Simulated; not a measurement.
Take BeS in the zinc blende structure (space group F-43m, No. 216; a = 4.876 Å) as the base. Axes: x, y, z lie along the cube axes.

All numbers come from PBE (PAW, scalar-relativistic without spin-orbit coupling).

Strains are applied to the cell and any free atomic positions relax; under biaxial strain the out-of-plane vector relaxes too.

One change was made to it. Results:

```csv
quantity,base,after
band gap,3.15 eV,2.56 eV
energy relative to the base (free energy F),0 meV/atom,+21 meV/atom
"pressure (mean of the normal stresses, compression positive)",0.01 GPa,5.59 GPa
```

Which change produced these results?
(A) isotropic strain +1.41 %
(B) isotropic strain −2.31 %
(C) tensor shear ε_xz = +0.36 %
(D) uniaxial strain ε_yy = −5.32 %
(E) biaxial strain +4.83 %, plane normal [111], relaxed out of plane

D, uniaxial strain ε_yy = −5.32 %. For comparison, the band gap in the other runs: biaxial strain +4.83 %, plane normal [111], relaxed out of plane gives 3.04 eV; tensor shear ε_xz = +0.36 % gives 3.12 eV; isotropic strain −2.31 % gives 2.98 eV; isotropic strain +1.41 % gives 3.23 eV.

Stability against distortions was not tested.
